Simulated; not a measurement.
A one-dimensional Pt body, 11 atoms a period, stretched and compressed along its axis from its relaxed period of 5.271 Å, atoms relaxed at each length.

```yaml
crystal:
  lattice:
    - [14.00000, 0.00000, 0.00000]
    - [0.00000, 14.00000, 0.00000]
    - [0.00000, 0.00000, 5.27094]
  atoms:
    - { symbol: Pt, position: [0.70777, 0.50000, 0.00000] }
    - { symbol: Pt, position: [0.42009, 0.65872, 0.00002] }
    - { symbol: Pt, position: [0.38244, 0.49999, 0.24948] }
    - { symbol: Pt, position: [0.57767, 0.59334, 0.25550] }
    - { symbol: Pt, position: [0.42712, 0.65824, 0.50001] }
    - { symbol: Pt, position: [0.57763, 0.40671, 0.25527] }
    - { symbol: Pt, position: [0.57763, 0.59329, 0.74473] }
    - { symbol: Pt, position: [0.42712, 0.34176, 0.49999] }
    - { symbol: Pt, position: [0.57767, 0.40666, 0.74450] }
    - { symbol: Pt, position: [0.38244, 0.50001, 0.75052] }
    - { symbol: Pt, position: [0.42009, 0.34128, 0.99998] }
```

Calculation: PBE (plane waves to 420 eV, PAW). Mesh 1×1×8. No spin polarisation, so a magnetic state wasn't tested. One-dimensional cell, repeated every 14 Å across the axis. A hypothetical model. It keeps the symmetry and period of its start, so it need not be a minimum against all distortions. Pairing along the axis, which can open a gap, is among the distortions not tried. Values not marked SOC lack spin–orbit coupling. On relaxing from the starting structure, bonds broke or formed. Buckling under compression is shut out by symmetry and the short period. Energies are free energies at a Fermi–Dirac width of 0.05 eV, from the unstrained cell.

| strain (%) | energy (meV a period) | axial force (nN) |
|---|---|---|
| -3.0 | … | … |
| -1.5 | +42 | -1.78 |
| 0.0 | 0 | +0.01 |
| +1.5 | +39 | +1.53 |
| +3.0 | … | … |
| +6.0 | +482 | +3.79 |

### Question
What belongs in the gaps?

### Answer

- -3.0, energy (meV a period): +181
- -3.0, axial force (nN): -3.92
- +3.0, energy (meV a period): +145
- +3.0, axial force (nN): +2.72
